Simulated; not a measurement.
Seebeck coefficient (μV/K, mean over directions) of p-type GaP (F-43m) against carrier density, HSE06, rigid bands run with an electronic-structure code. Computed gap 2.25 eV; densities at which minority carriers matter at this gap, or further valleys turn the trend, are left out. Conductivity mass 0.41 mₑ (harmonic mean over directions), N_v = 4.2e19 cm⁻³ at 300 K.

| hole density | 300 K | 500 K |
|---|---|---|
| 1e16 cm⁻³ | 929 | 995 |
| 1e17 cm⁻³ | 731 | ? |
| 1e18 cm⁻³ | 532 | 598 |
| 3e18 cm⁻³ | 438 | 503 |
| 1e19 cm⁻³ | 336 | 400 |
| 3e19 cm⁻³ | 245 | 307 |
| 1e20 cm⁻³ | 153 | 210 |
| 3e20 cm⁻³ | 86 | 130 |
| 1e21 cm⁻³ | 40 | 66 |

### Question
Fill in the missing entries.

### Answer

- 1e17 cm⁻³, 500 K: 796

Rigid bands with a gap fixed in temperature, one relaxation time for all states, no polarons or phonon drag, and whether or not such doping can be reached. Spin-orbit coupling is left out; where it splits the top of the valence band, N_v and the p-type Seebeck coefficient come out somewhat high without it. Geometry: cell and atoms relaxed with PBEsol.
